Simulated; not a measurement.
A structure of MoTe2 on MoTe2 (MoTe2 trigonal-prismatic (1H); facing atoms over hollows or bridges) off equilibrium:

```yaml
crystal:
  lattice:
    - [3.50361, 0.00000, 0.00000]
    - [-1.75181, 3.03422, 0.00000]
    - [0.00000, 0.00000, 28.54000]
  atoms:
    - { symbol: Te, position: [0.66667, 0.33333, 0.31535] }
    - { symbol: Mo, position: [0.33333, 0.66667, 0.37877] }
    - { symbol: Te, position: [0.66667, 0.33333, 0.44219] }
    - { symbol: Te, position: [0.83333, 0.33333, 0.55781] }
    - { symbol: Mo, position: [0.50000, 0.66667, 0.62123] }
    - { symbol: Te, position: [0.83333, 0.33333, 0.68465] }
```

All values below come from PBE+D3(BJ) (plane waves to 420 eV, PAW). Spin–orbit coupling is left out; the runs are not spin-polarised. Its k-point mesh 9×9×1, Fermi–Dirac width 0.01 eV. A dipole correction is on.

### Question
What forces act on the atoms (eV/Å, in the order given)?

### Answer
| atom | Fx | Fy | Fz |
|---|---|---|---|
| Te1 | 0.006 | 0.003 | -0.083 |
| Mo2 | -0.059 | 0.000 | -0.099 |
| Te3 | -0.224 | -0.002 | -0.500 |
| Te4 | 0.224 | -0.002 | 0.500 |
| Mo5 | 0.059 | 0.000 | 0.098 |
| Te6 | -0.006 | 0.003 | 0.083 |
